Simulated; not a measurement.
```yaml
crystal:
  lattice:
    - [2.59682, -4.49782, 0.00000]
    - [2.59747, 1.49965, 4.65947]
    - [-5.18904, -2.99589, 4.65509]
  atoms:
    - { symbol: Li, position: [0.99912, 0.44230, 0.72084] }
    - { symbol: Li, position: [0.50102, 0.93729, 0.21912] }
    - { symbol: Li, position: [0.99898, 0.43729, 0.21912] }
    - { symbol: Li, position: [0.50088, 0.94230, 0.72084] }
    - { symbol: Nb, position: [0.99831, 0.99797, 0.00261] }
    - { symbol: Ta, position: [0.50131, 0.51203, 0.50285] }
    - { symbol: Ta, position: [0.99869, 0.01203, 0.50285] }
    - { symbol: Nb, position: [0.50169, 0.49797, 0.00261] }
    - { symbol: O, position: [0.69880, 0.22901, 0.58327] }
    - { symbol: O, position: [0.19245, 0.72436, 0.08381] }
    - { symbol: O, position: [0.18372, 0.34691, 0.46215] }
    - { symbol: O, position: [0.68012, 0.85135, 0.96044] }
    - { symbol: O, position: [0.12239, 0.04298, 0.76607] }
    - { symbol: O, position: [0.62159, 0.54740, 0.26464] }
    - { symbol: O, position: [0.80120, 0.72901, 0.58327] }
    - { symbol: O, position: [0.30755, 0.22436, 0.08381] }
    - { symbol: O, position: [0.31628, 0.84691, 0.46215] }
    - { symbol: O, position: [0.81988, 0.35135, 0.96044] }
    - { symbol: O, position: [0.87841, 0.04740, 0.26464] }
    - { symbol: O, position: [0.37761, 0.54298, 0.76607] }
```

The mixing enthalpy is taken against the end members in the LiNbO3 type (the stable form of both LiNbO3 and LiTaO3 at room temperature), relaxed in the same cell and mesh.

Methods: PBE (plane waves to 420 eV, PAW); PBE with spin-orbit coupling (plane waves to 420 eV, PAW); HSE06 (plane waves to 420 eV, PAW). Geometries and values that name no level are of the first. Values not marked SOC have no spin–orbit coupling; the runs are not spin-polarised; PBE gaps are too small against experiment. Its k-point mesh 4×4×3, Fermi–Dirac width 0.01 eV. HSE06 ran on meshes of its own (3×3×2); its edges and gaps are taken over the mesh and over extra points off it, mostly where PBE has its edges.

Task: Give the composition and order of this alloy cell, and its volume, bond lengths, mixing enthalpy and gap.

Result: A 20-atom cell of Li(Nb,Ta)O3 started in the LiNbO3 type structure, site fractions Nb 0.500, Ta 0.500, short-range order +0.33 in the first shell of the mixed sites (0 is random, a negative value favours unlike neighbours), space group Pc at the end.
```
Quantity                                                                                               Result
----------------------------------------------------------  -------------------------------------------------
volume per atom                                                                                      10.88 Å³
Li–O bonds                                                       2.179 Å on average, from 2.065 to 2.300 (24)
Li–Ta pairs                                                      3.216 Å on average, from 3.020 to 3.432 (14)
Li–Nb pairs                                                      3.213 Å on average, from 3.055 to 3.405 (14)
Nb–O bonds                                                       2.019 Å on average, from 1.879 to 2.164 (12)
mixing enthalpy per site of the mixed sublattice                                                        3 meV
departure of the mean lattice parameter from Vegard's line  under 0.15 %, inside the noise of the relaxations
PBE gap over the mesh and listed points off it                                                        3.54 eV
HSE06 gap (3×3×2 mesh)                                                                                4.97 eV
PBE+SOC gap over the mesh and listed points off it                                                    3.51 eV
```
